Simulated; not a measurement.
N on the 1x1 (111) surface of fcc Cu, one in a 2x1 cell, started at the site 'hollow Cu-Cu-Cu over Cu at depth 4.1 Å'

Level of theory: PBE (plane waves to 420 eV, PAW).

Set-up: 9 atoms, 6.2 Å thick at the start under the adsorbate (thin: gaps and levels are the slab's own); mesh 6x12x1; 0.1 eV smearing; dipole correction on; 4 atoms held, the rest relaxed; start symmetry kept, larger cells not searched; spin-polarised, no spin-orbit, no U, no dispersion correction. The starting moment vanished. At the end it is bonded to 3 Cu. In PBE it is, or lies within 0.03 eV of, the lowest of the starts that converged.

| Item | Value |
|---|---|
| adsorption energy against ½ N2(g) | 2.08 eV |
| work function of the top face | 6.61 eV |
| change of the work function | 1.83 eV |
| change of the step from the bottom to the top vacuum level, against the clean slab | 1.73 eV |
| energy released by relaxation | 0.70 eV |
| height of the binding atom over the mean of the host atoms within 0.3 Å of the top one | 1.032 Å |
| magnetic moment of the cell | 0.00 μB |
| nearest host atoms of the binding atom | one Cu at 1.82 Å, two Cu at 1.84 Å |
| largest move of a host atom | 0.18 Å |
| cost | about 21 core-minutes (a rough figure) |

A negative adsorption energy means that the adsorbate is more stable on the surface than in its reference.
